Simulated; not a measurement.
This concerns the surface energy of the V(110) slab, the mean of its two faces. Reaction: 9 V (bcc) → cell A.

Cell A: a slab of V (bcc, Im-3m) cut along (110), 9 atoms, oblique cell of 3.00 × 2.60 Å (6.4 Å²), symmetry Cmmm within 0.02 Å, 16.7 Å thick under 16 Å of vacuum, in-plane vectors held at the crystal's; planes from bottom to top: V × 9; all atoms within 0.5 Å of the crystal's sites, in a cell too small to show a reconstruction; spin state with PBE: no moments, k-point mesh 19×21×1.
```
V
1.0
    2.99889     0.00000     0.00000
    1.49945     2.12054     0.00000
    0.00000     0.00000    32.96431
V
9
Cartesian
  0.00000   0.00000   8.12159
  1.49945   0.00000  10.11969
  0.00000   0.00000  12.24685
  1.49945   0.00000  14.35776
  0.00000   0.00000  16.48215
  1.49945   0.00000  18.60655
  0.00000   0.00000  20.71746
  1.49945   0.00000  22.84462
  0.00000   0.00000  24.84272
```

Reference: V (bcc, Im-3m), 1 atom in the cell, the relaxed perfect crystal repeated, atoms not moved again; spin state with PBE: no moments, k-point mesh 19×21×21 on the run's own vectors.

Plane-wave PAW calculations with the program, its PAW set soft_1, cutoff 420 eV. The structures are at rest with PBE, within the held lattices; other levels are single points on them. Neutral cells; Fermi-Dirac smearing of at most 0.10 eV in the solids, energies taken to zero width. The lattices are those relaxed with PBE, so at other levels the solids can be strained, which adds to the spread. A dispersion term (D3(BJ), or D4 for r2SCAN) was computed beside these levels and is taken off wherever the name lacks it. Space groups of crystals are read within 0.01 Å. No zero-point or thermal terms. The structures are the rest points that the relaxations reached, not proven lowest. No correction for cell size.

### Question
Predict the value from PBE.

### Answer
2.43 J/m², for 9 V (bcc) → cell A.

### Question
What do the other levels give, and how wide is the spread?

### Answer
```csv
Level,value (J/m²),less PBE
PBE+D3(BJ),3.34,0.91
```

The levels shown span 0.91 J/m², from PBE (2.43) to PBE+D3(BJ) (3.34).
